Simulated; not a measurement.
## A computed series for MoP: alloy series

Consider MoP (space group P-6m2, No. 187).

```
MoP
1.0
    3.20627     0.00000     0.00000
   -1.60314     2.77671     0.00000
    0.00000     0.00000     3.17380
Mo P
1 1
Direct
  0.00000   0.00000   0.00000
  0.66667   0.33333   0.50000
```

The other end (x = 1) is ZrP (space group P-6m2, No. 187; a hypothetical phase, not in the database extracts checked): 18.39 Å³/atom, gap zero; this end may not be an ambient phase.

Zr replaces a fraction x of Mo; each row is one arrangement (x, atoms in the cell, starting space group or random), fully relaxed.

The values are results of PBEsol, PAW, 420 eV (scalar-relativistic without spin-orbit coupling), not measurements.

Notes on the quantities. mixing energy: to 0.01 eV only: unlike meshes or grids; against an end that may be hypothetical; deviation of the volume from the linear: Vegard-type) interpolation.

| case | mixing energy | deviation of the volume from the linear | shortest interatomic distance |
|---|---|---|---|
| base | – | – | 243.8 pm |
| x(Zr) = 0.25, 8 atoms, Pmm2 | +0.01 eV/atom | -1.4 % | 241.4 pm |
| x(Zr) = 0.25, 8 atoms, Amm2 | +0.01 eV/atom | -1.2 % | 241.5 pm |
| x(Zr) = 0.25, 8 atoms, C2 | ___ | -1.4 % | ___ |
| x(Zr) = 0.333, 6 atoms, Cm | +0.01 eV/atom | -1.5 % | 241.8 pm |
| x(Zr) = 0.667, 6 atoms, R32 | +0.01 eV/atom | -1.5 % | 254.8 pm |
| x(Zr) = 0.75, 8 atoms, Cmm2 | +0.01 eV/atom | -1.1 % | ___ |
| x(Zr) = 0.75, 8 atoms, P-6m2 | +0.01 eV/atom | -1.4 % | 247.1 pm |

Task: Complete the table.

Result: 
- x(Zr) = 0.25, 8 atoms, C2, mixing energy: +0.02 eV/atom
- x(Zr) = 0.25, 8 atoms, C2, shortest interatomic distance: 243.5 pm
- x(Zr) = 0.75, 8 atoms, Cmm2, shortest interatomic distance: 249.1 pm

These are small ordered cells, not random alloys; other orderings at the same x differ. Stability against distortions was not tested. All final runs are without spin polarisation. An odd electron count without spin: MoP, ZrP, ZrMo2P3 and Zr2MoP3. ZrP and Zr3MoP4 have a high density of states at the Fermi level and may be magnetic at this level.
